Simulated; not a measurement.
Model: alpha-Al2O3(0001), fully hydroxylated, (sqrt3 x sqrt3)R30 cell, 3 oxygen layers, lowest OH layer fixed; cell 8.3 x 8.3 Å at 120°; about 4 Å thick over its heavy atoms, 18 atoms held. All values below come from PBE-D3(BJ) (plane waves to 420 eV, PAW). k mesh 1 x 1 x 1. The slab states were run without spin polarisation. Slab thickness, cell and mesh are as stated and are not converged limits. No zero-point or entropy terms are included. Relaxed states are local minima reached from one prepared geometry each.

End state of this step: B2H6 exchanges a ligand with a surface O-H group and H2 forms. Atoms near the product:

```
atom    x (Å)  y (Å)   z (Å)
------  -----  -----  ------
O(2)    3.063  2.828   6.194
O(4)    0.844  4.166   6.158
O(7)    3.148  5.431   6.182
O(8)    0.707  6.936   6.196
Al(14)  2.378  4.132   4.989
H(50)   4.036  2.838   6.266
H(51)   2.190  4.684   9.153
H(52)   1.224  4.296   7.037
H(53)   5.832  4.539   7.077
H(55)   2.610  6.242   6.165
H(56)   0.293  7.009   7.066
B(a0)   3.153  8.317   7.641
B(a1)   4.422  8.281   8.896
H(a2)   3.868  9.303   8.370
H(a3)   3.917  7.315   8.208
H(a4)   2.600  4.778   8.524
H(a5)   2.064  8.306   8.176
H(a6)   5.603  8.304   8.671
H(a7)   4.019  8.183  10.018
```

Problem. What energy does it take to move H2 into the gas, one a cell, with the surface relaxed behind it, and what are its closest contacts before it leaves?

Solution. 0.12 eV. Its closest contact to the surface is H(a4) to H(52) at 2.08 Å.
